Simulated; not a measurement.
Consider Rh in the fcc (Cu type) structure (space group Fm-3m, No. 225; a = 3.8322 Å; relaxed with 0.1 eV smearing). Axes: x, y, z lie along the cube axes.

Structures relaxed with DFT with PBE, PAW potentials and a 420 eV plane-wave cutoff, scalar-relativistic without spin-orbit coupling, earlier PAW set.

Base:

Simulated powder pattern, Co Kα, λ = 1.79026 Å (kinematic, ideal powder, no thermal factors, no anomalous dispersion; the 10 strongest lines at most, above 2 %, up to 2θ = 90°):

```
2θ (°)  I/Imax (%)    hkl
------  ----------  -----
47.73          100  (111)
55.70           47  (200)
82.70           30  (220)
```

One thing is altered: strain tensor (xx, yy, zz, yz, xz, xy) = (−0.63, −1.70, +0.54, +0.52, +2.07, −0.55) %, atoms relaxed at fixed cell.

Problem. How do the reflections move or split?

Solution. 
Simulated powder pattern, Co Kα, λ = 1.79026 Å (kinematic, ideal powder, no thermal factors, no anomalous dispersion; the 10 strongest lines at most, above 2 %, up to 2θ = 90°):

```json
[
 {"2θ (°)": "47.35", "d (Å)": "2.229", "I/Imax (%)": "100", "hkl": "(1 -1 1)"},
 {"2θ (°)": "47.38", "d (Å)": "2.228", "I/Imax (%)": "100", "hkl": "(111)"},
 {"2θ (°)": "48.38", "d (Å)": "2.184", "I/Imax (%)": "94", "hkl": "(-1 1 1)"},
 {"2θ (°)": "49.13", "d (Å)": "2.153", "I/Imax (%)": "90", "hkl": "(1 1 -1)"},
 {"2θ (°)": "55.42", "d (Å)": "1.925", "I/Imax (%)": "62", "hkl": "(002)"},
 {"2θ (°)": "56.13", "d (Å)": "1.903", "I/Imax (%)": "60", "hkl": "(200)"},
 {"2θ (°)": "56.76", "d (Å)": "1.883", "I/Imax (%)": "58", "hkl": "(020)"},
 {"2θ (°)": "80.73", "d (Å)": "1.382", "I/Imax (%)": "21", "hkl": "(202)"},
 {"2θ (°)": "82.80", "d (Å)": "1.354", "I/Imax (%)": "20", "hkl": "(022)"},
 {"2θ (°)": "83.35", "d (Å)": "1.346", "I/Imax (%)": "19", "hkl": "(2 -2 0)"}
]
```

The indices refer to the base's conventional cell; one index is shown for lines that coincide. The space group is now P-1 (No. 2).

No phonon test of stability was made. The final runs are not spin-polarised.
